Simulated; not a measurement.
Band offset of MgSe/CdS (001) on CdS by the potential line-up, from a (001) superlattice of 6 double layers of MgSe and 6 of CdS (both in the zinc blende type), in-plane lattice that of CdS; the last plane of CdS is replaced by that of MgSe, so both interfaces are alike; the cell holds Mg6Se7Cd6S5 (MgSe and CdS held in this type, which need not be the stable form). Offsets are the edge of CdS less that of MgSe.

Methods: PBE (plane waves to 420 eV, PAW); HSE06 (plane waves to 420 eV, PAW); HSE06 with spin-orbit coupling (plane waves to 420 eV, PAW). Geometries and values that name no level are of the first. Values not marked SOC have no spin–orbit coupling; PBE gaps are too small against experiment. Its k-point mesh 6×6×1, Fermi–Dirac width 0.01 eV. HSE06 ran on meshes of its own (5×5×3, 5×5×4, 4×4×1); its edges and gaps are taken over the mesh and over extra points off it, mostly where PBE has its edges.

```tsv
quantity (eV)	MgSe	CdS
valence edge over the bulk's mean potential (HSE06)	-0.333	0.264
conduction edge over the same (HSE06)	3.182	2.308
```

In the superlattice the mean electrostatic potential energy in CdS lies -0.279 eV against that in MgSe (PBE).

Work out the offsets and the type of alignment.

Valence: 0.264 − (-0.333) + (-0.279) = +0.318 eV. Conduction: 2.308 − (3.182) + (-0.279) = -1.153 eV. The junction is type I (straddling).
